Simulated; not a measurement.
Defect: Cu vacancy in Cu3Au (Pm-3m), neutral cell. These are PBE, PAW (plane waves to 420 eV) values and carry that method's errors.

Cell of 32 host sites held at the relaxed PBE lattice; a 2×2×2 k-point mesh shifted by half a step; Fermi-Dirac width 0.10 eV, spin-restricted; finite-size errors left in. No zero-point or tunnelling terms. Spin-orbit coupling is left out. Forms of the defect that were not tried may lie lower.

Barriers: single points on a 4×4×4 k-point mesh shifted by half a step at the bands' geometries (they differ from the bands' own by up to 0.27 eV, and are uncertain by about as much).

A. Au moves across to the other sublattice, leaving an antisite beside a new vacancy; the atom moves 2.36 Å along (0.00, 0.44, 0.44) of the unit cell; from a vacant Cu site with 12 nearest neighbours to a vacant Au site with 12 nearest neighbours, Au on the Cu site 2.67 Å away; the moving atom starts with neighbours 4 Cu at 2.64, 2 Cu at 2.67, 4 Cu at 2.70, Cu at 2.76 Å and ends with 2 Au at 2.76, Au at 2.94; 4 Cu at 2.63, 4 Cu at 2.81 Å; saddle order first order.
B. a nearby Cu atom hops onto the vacant site; the atom moves 2.72 Å along (0.51, -0.51, 0.00) of the unit cell; the moving atom starts with neighbours 2 Au at 2.64, 2 Au at 2.67; Cu at 2.65, 4 Cu at 2.67, 2 Cu at 2.70 Å and ends with 2 Au at 2.64, 2 Au at 2.66; Cu at 2.65, 4 Cu at 2.67, 2 Cu at 2.70 Å; saddle order first order.

Rank these by forward barrier (lowest first), as PBE, PAW gives it.

B (0.69 eV), A (1.03 eV)
